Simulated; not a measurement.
Zr on the 1x1 (100) surface of rock-salt TaC (cut with top plane C + Ta), one in a 2x2 cell, energies for each (40.1 Å²). Energies are against an atom of hcp Zr, without zero-point or thermal terms; each row is named by its start. No converged result for: 1 more start.

Host crystal: rock-salt TaC, a metal or without a clear band gap (PBE).

Calculation: PBE (plane waves to 420 eV, PAW).

Model: 33-atom slab, 6.8 Å thick at the start under the adsorbate (thin: gaps and levels are the slab's own), 5x5x1 mesh, Fermi-Dirac 0.1 eV, dipole correction, 16 atoms held, the rest relaxed; each run with such symmetry as its start has; spin-polarised, no spin-orbit, no U, no dispersion correction.

A negative adsorption energy means that the adsorbate is more stable on the surface than in its reference. Heights count from the host atoms within 0.3 Å of the top one.

| starting site | E_ads (eV) | height (Å) | nearest host atom (Å) | bonded to | Δ work function (eV) | lateral drift (Å) | moment (μB) |
|---|---|---|---|---|---|---|---|
| top C | 2.04 | 2.07 | C 2.06 | C + 4 Ta | -1.09 | 0.0 | 1.0 |
| top Ta | 4.40 | 2.56 | Ta 2.68 | Ta | … | 0.0 | 2.3 |
| hollow C-C-Ta-Ta | 2.07 | 1.89 | C 2.31 | 2 C + 2 Ta | -0.86 | 0.0 | 0.0 |

Question: Complete the blanks.

Answer: 
- top Ta, Δ work function (eV): -0.19
